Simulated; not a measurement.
# (In,Cd)(P,S): Cd7InPS7

A 16-atom cell of (In,Cd)(P,S) started in the zinc blende structure, site fractions In 0.125, Cd 0.875, P 0.125, S 0.875, short-range order -0.14 among the nearest mixed sites (0 is random, a negative value favours unlike neighbours), space group R3m at the end, an ordered arrangement that its symmetry holds.

The mixing enthalpy is taken against the end members in the zinc blende type (which need not be the stable form of CdS), relaxed in the same cell and mesh.

Method: PBE (plane waves to 420 eV, PAW). No spin–orbit coupling; PBE gaps are too small against experiment. Its k-point mesh 4×4×4, Fermi–Dirac width 0.01 eV.

```
Quantity                                                                                           Value
----------------------------------------------------------  --------------------------------------------
volume per atom                                                                                 26.17 Å³
Cd–S bonds (within 1.22 times the sum of covalent radii)    2.584 Å on average, from 2.546 to 2.635 (25)
Cd–P bonds (within 1.22 times the sum of covalent radii)     2.504 Å on average, from 2.504 to 2.504 (3)
In–S bonds (within 1.22 times the sum of covalent radii)     2.571 Å on average, from 2.571 to 2.571 (3)
In–P bonds (within 1.22 times the sum of covalent radii)     2.491 Å on average, from 2.491 to 2.491 (1)
mixing enthalpy per site of the first mixed sublattice                                            43 meV
departure of the mean lattice parameter from Vegard's line                                        +0.2 %
PBE gap over the mesh and listed points off it                                                   0.51 eV
```

```
CELL_PARAMETERS angstrom
     -0.01249     5.93161     5.93161
      5.93161    -0.01249     5.93161
      5.93161     5.93161    -0.01249
ATOMIC_POSITIONS crystal
  Cd 0.00226 0.00226 0.99871
  Cd 0.99819 0.99819 0.49819
  Cd 0.99236 0.49889 0.99889
  Cd 0.00226 0.49871 0.50226
  Cd 0.49889 0.99236 0.99889
  Cd 0.49871 0.00226 0.50226
  In 0.50633 0.50633 0.00633
  Cd 0.49889 0.49889 0.49236
  S  0.12521 0.12521 0.12485
  S  0.12403 0.12403 0.62403
  S  0.13214 0.62148 0.12148
  S  0.12521 0.62485 0.62521
  S  0.62148 0.13214 0.12148
  S  0.62485 0.12521 0.62521
  P  0.62770 0.62770 0.12770
  S  0.62148 0.62148 0.63214
```
